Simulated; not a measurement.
Consider TeO2 (space group P2_12_12_1, No. 19; a = 4.844 Å, b = 4.847 Å, c = 7.706 Å). Axes: x, y, z lie along a, b, c of the conventional cell.

Level of theory: r2SCAN (PAW, no spin-orbit coupling), earlier PAW set.

Now apply this change: the cell is stretched by 0.71 % along z with no lateral relaxation; the atoms relax in the strained cell.

Q: Predict the stress tensor and what it implies for the stiffness.

A: Stress of the strained cell less that of the base (GPa, compression positive):
```
  -0.13    0.00    0.00
   0.00   -0.13    0.00
   0.00    0.00   -0.56
```

Then −Δσ_ii/ε with ε = 0.0071 gives relaxed-ion elastic constants: C33 ≈ 79 GPa.

Stability against distortions was not tested.
